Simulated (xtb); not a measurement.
xtb 6.7.1, GFN2-xTB: In2(mu-F)2(Cl)4 ([F][In]([Cl])[Cl].[F][In]([Cl])[Cl]), 8 atoms. The geometry is a generated start, not checked to be a minimum at this level.

```yaml
run_flags: --grad
method: GFN2-xTB
"--acc": 1 (default)
"--etemp (K)": 300 (default)
basis_functions: 68
valence_electrons: 48
```

```xyz
8

In     1.7581    -0.0126    -0.0045
In    -1.7609     0.0042     0.0074
F      0.0071     1.3847     0.0037
Cl     2.4732     0.0112     2.1489
Cl     2.4338    -0.0165    -2.1713
F      0.0038    -1.3963     0.0080
Cl    -2.4644     0.0058     2.1626
Cl    -2.4507     0.0196    -2.1548
```

One run each on 1 thread. Values of broydamp tried: 0.02, 0.05, 0.1, 0.2, 0.4 (default), 0.6, 0.8, 1.

Predict the course of the SCC iterations along this series.

Fewest SCC iterations, within one of each other: 0.4 (default) with 12, 0.6 with 13, 0.8 with 13, 1 with 13. The count rises to 22 at 0.02. All converge to one solution.

```csv
broydamp,SCC iterations,end
0.02,22,same solution
0.05,21,same solution
0.1,17,same solution
0.2,15,same solution
0.4 (default),12,same solution
0.6,13,same solution
0.8,13,same solution
1,13,same solution
```
